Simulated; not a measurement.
Start of a relaxation of fluorite-type CoSi2 (0 0 1) on silicon (0 0 1) (film strained to the substrate, started from cuts of the bulks and a machine-learned relaxation), prepared with a machine-learned potential:

```
CELL_PARAMETERS angstrom
      3.86787     0.00000     0.01732
      0.00000     3.86787    -0.04375
      1.74547    -0.98397    26.81944
ATOMIC_POSITIONS crystal
  Si 0.97184 0.95803 0.06254
  Si 0.49312 0.77829 0.01614
  Si 0.42727 0.49404 0.16423
  Si 0.95097 0.47649 0.11322
  Si 0.87906 0.02959 0.26634
  Si 0.40359 0.01161 0.21521
  Si 0.32879 0.56107 0.36847
  Si 0.85391 0.54588 0.31737
  Si 0.77848 0.09246 0.47059
  Si 0.30333 0.07680 0.41961
  Si 0.22513 0.64979 0.57227
  Si 0.75105 0.61136 0.52154
  Co 0.10470 0.82283 0.78284
  Co 0.65569 0.27511 0.68220
  Co 0.01081 0.90448 0.97866
  Co 0.55700 0.36593 0.87966
  Si 0.62414 0.80762 0.73670
  Si 0.12672 0.30580 0.73560
  Si 0.18678 0.19610 0.63285
  Si 0.68147 0.76274 0.64376
  Si 0.53458 0.88541 0.92843
  Si 0.03290 0.37685 0.93226
  Si 0.07852 0.34750 0.83300
  Si 0.57917 0.84862 0.83284
```

All values below come from PBE (plane waves to 420 eV, PAW). No spin–orbit coupling; the runs are not spin-polarised. Its k-point mesh 8×8×1, Fermi–Dirac width 0.05 eV.

Held fixed: cell quantities a, b, gamma; free forces relaxed under 0.04 eV/Å.

### Question
What does it relax into, and how much energy is released?

### Answer
The energy falls by 0.281 eV, and the end has space group P1.

```
CELL_PARAMETERS angstrom
      3.86785     0.00007     0.02226
      0.00014     3.86747    -0.07108
      1.77850    -1.17022    27.08970
ATOMIC_POSITIONS crystal
  Si 0.97080 0.93803 0.06658
  Si 0.49600 0.90667 0.01637
  Si 0.42031 0.48057 0.16775
  Si 0.94570 0.45988 0.11705
  Si 0.86976 0.02484 0.26883
  Si 0.39505 0.00245 0.21832
  Si 0.31916 0.56849 0.36986
  Si 0.84446 0.54682 0.31932
  Si 0.76865 0.11433 0.47070
  Si 0.29388 0.09042 0.42038
  Si 0.21658 0.65827 0.57432
  Si 0.74318 0.63684 0.52142
  Co 0.11287 0.81116 0.78122
  Co 0.66235 0.26245 0.68191
  Co 0.01545 0.89387 0.97740
  Co 0.56440 0.35197 0.87873
  Si 0.63628 0.78597 0.73440
  Si 0.13658 0.29105 0.73340
  Si 0.18735 0.20529 0.63203
  Si 0.68298 0.74586 0.64071
  Si 0.54114 0.87214 0.92577
  Si 0.03919 0.37337 0.92906
  Si 0.08845 0.33275 0.83067
  Si 0.58844 0.83089 0.83011
```
